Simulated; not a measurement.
# wurtzite ZnS (P6_3mc) under hydrostatic pressure

Cell and atoms are relaxed with PBEsol to each stress (compression positive); bands and masses by PBEsol, rigid bands (plane waves, PAW, scalar-relativistic).

ZnS is taken in the hexagonal space group P6₃mc (No. 186), the wurtzite structure, Pearson symbol hP4. Conventional cell: a = 3.7821 Å, b = 3.7821 Å, c = 6.2078 Å, α = 90.00°, β = 90.00°, γ = 120.00°. Zn on 2b has 4 S at 2.319–2.323 Å (tetrahedral). S on 2b sees 4 Zn at 2.319–2.323 Å (tetrahedral). (Neighbours: up to the widest gap in distance over summed covalent radii, below 1.35, at either atom; cation-cation and far metal-metal contacts left out.)

```csv
stress (GPa),ln(V/V₀) (%),gap (eV),mean mₑ*
-2.00,2.71,2.039,0.177
0,0,2.155,0.182
5.00,-5.63,2.400,0.193
15.00,-14.03,2.764,0.21
```

 Masses are conductivity masses at 300 K in electron masses, harmonic means over x, y and z.

Task: Estimate the bulk modulus from the two loads next to zero.

Result: B ≈ −Δp/Δln V = 7.00 GPa/8.34 % = 84 GPa (PBEsol), a mean over this interval.

Task: How fast does the gap move on either side of zero load?

Result: Under tension, (2.039 − 2.155) eV over -2.00 GPa = 58 meV/GPa, or about -4.3 eV per unit ln V; under compression, (2.400 − 2.155) eV over 5.00 GPa = 49 meV/GPa, or about -4.4 eV per unit ln V. The two slopes part by 9 meV/GPa; gaps are resolved to about 0.01 eV, which allows 7 meV/GPa, so they differ.

Masses are those of dilute carriers in rigid bands with one relaxation time, without polarons. Third decimals of gaps are kept for the arithmetic. Spin-orbit coupling is left out; it splits the top of the valence band and so changes the gap and its response. Every relaxation keeps the wurtzite phase (space group P6_3mc under this load), so a transition, a distortion that breaks the symmetry or fracture can't show.

ZnS (P6_3mc) is not the form stable at room temperature and pressure; it is a metastable, high-pressure, high- or low-temperature or hypothetical form.
